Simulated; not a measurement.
Take WS₂ in the 2H-MoS2 type structure (space group P6_3/mmc, No. 194; a = 3.1700 Å, c = 12.4918 Å; layered, stacked along the Cartesian z axis) as the base.

Modification: the layers are restacked (one layer a cell, next layer shifted by (a₁+a₂)/3, start R3m; shifts [u, v] are in units of the layer's in-plane vectors (at 120° in hexagonal layers), while a₁, a₂ are such vectors taken at 60°) and relaxed.

Levels (PAW): r2SCAN+rVV10 (500 eV, without spin-orbit coupling); HSE06 (420 eV, without spin-orbit coupling).

The geometry is relaxed with r2SCAN+rVV10.

```
Quantity                Result
---------------------  -------
r2SCAN+rVV10 band gap  1.16 eV
```

### Question
How does going to HSE06 change the band gap?

### Answer
The band gap goes up by 0.45 eV (1.16 eV → 1.61 eV).

Single points use the geometry relaxed with r2SCAN+rVV10. HSE06 was sampled on its mesh, a few special points and the semilocal edge points, so its gap is an upper bound. With W present, leaving out spin-orbit coupling can change the band edges. Stability against distortions to lower symmetry was not tested. No dispersion term is included in some or all runs, though the crystal is layered or molecular.
